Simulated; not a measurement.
SrTiO₃ under load (space group Pm-3m), PBEsol with spin-orbit coupling, rigid bands. Condition of this run: hydrostatic pressure 10 GPa (the target of the relaxation). Band gap 1.92 eV, N_c = 5.05e19 cm⁻³ and N_v = 2.14e20 cm⁻³ at 300 K, conductivity masses of 0.619 mₑ (electrons) and 1.79 mₑ (holes). Take k_BT = 0.02585 eV.

### Question
What thermal injection velocity √(2k_BT/πm) limits a ballistic channel?

### Answer
6.84e6 cm/s for electrons and 4.02e6 cm/s for holes, a ratio of √(m_h/m_e) = 1.70, for dilute carriers.

### Question
What built-in voltage has an abrupt junction with N_A = 1e17 and N_D = 1e17 cm⁻³, all dopants ionised?

### Answer
V_bi = E_g/e − (k_BT/e) ln(N_c N_v/(N_A N_D)) = 1.92 − 0.02585 × 13.89 = 1.56 V, for the computed gap.

### Question
A film of it is 5 nm thick. Estimate the confinement energies in an infinite well.

### Answer
ħ²π²/(2m t²) = 0.376 eV·nm²/(m/mₑ × t²) gives 24.3 meV for electrons and 8.40 meV for holes, so the gap would widen to about 1.95 eV. Finite barriers and nonparabolic bands lower this, and with several valleys or bands the heaviest mass along the normal sets the lowest level, not this average.

Rigid bands with the computed gap; masses take one relaxation time for all states.
